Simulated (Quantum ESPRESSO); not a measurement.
A series of runs on CuInS2 (I-42d, 8 atoms in the cell)

```
CELL_PARAMETERS angstrom
     -2.77408     2.77408     5.59338
      2.77408    -2.77408     5.59338
      2.77408     2.77408    -5.59338
ATOMIC_POSITIONS crystal
  In 0.50000 0.50000 0.00000
  In 0.25000 0.75000 0.50000
  Cu 0.00000 0.00000 0.00000
  Cu 0.75000 0.25000 0.50000
  S  0.87500 0.89500 0.52000
  S  0.10500 0.62500 0.98000
  S  0.37500 0.35500 0.48000
  S  0.64500 0.12500 0.02000
```

Base run A: PBE, PSlibrary PAW (PBE) pseudopotentials in Quantum ESPRESSO, self-consistent single point.

Its settings: ecutwfc = 50 Ry; ecutrho = 300 Ry; occupations = smearing; smearing = gauss; degauss = 0.00147 Ry; K_POINTS = automatic 4 4 4 0 0 0; conv_thr = 1e-10 Ry; mixing_beta = 0.3.

The starting cell has typed, rounded lattice constants, without a prior relaxation at this level. Its lattice was rescaled by a random factor within 2.5 % of one. Spin polarisation is off.

A dash stands where there is no value to compare (another energy zero or no entropy term, no result, no spin, no clean gap, or a mesh too coarse for one). 

Run A gave: pressure (GPa) 0.95; largest force (eV/Å) 0.557; gap on the mesh (eV) 0.095.

Runs:
- B: vdw_corr: default → grimme-d2 [PBE-D2]
- C: vdw_corr: default → grimme-d3; dftd3_version: default → 3; dftd3_threebody: default → false [PBE-D3(0)]
- D: vdw_corr: default → grimme-d3; dftd3_version: default → 4; dftd3_threebody: default → false [PBE-D3(BJ)]
- E: input_dft: default → revpbe; vdw_corr: default → grimme-d3; dftd3_version: default → 4; dftd3_threebody: default → false [revPBE-D3(BJ)]
- F: vdw_corr: default → grimme-d3; dftd3_version: default → 4; dftd3_threebody: default → true [PBE-D3(BJ) with three-body term]

Q: What does run E change against A?

A: The pressure goes from 0.95 to -2.56 GPa, the largest force goes from 0.557 to 0.545 eV/Å and the gap on the mesh goes from 0.095 to 0.159 eV.

Q: What does run D change against A?

A: The pressure goes from 0.95 to -1.66 GPa, the largest force moves little (0.557 to 0.559 eV/Å) and the gap on the mesh stays at 0.095 eV.

| run | pressure (GPa) | largest force (eV/Å) | gap on the mesh (eV) | dispersion energy (eV/atom) |
|---|---|---|---|---|
| A | 0.95 | 0.557 | 0.095 | – |
| B | -2.94 | 0.583 | 0.095 | -0.285 |
| C | -1.36 | 0.545 | 0.095 | -0.281 |
| D | -1.66 | 0.559 | 0.095 | -0.321 |
| E | -2.56 | 0.545 | 0.159 | -0.616 |
| F | -1.37 | 0.559 | 0.095 | -0.302 |
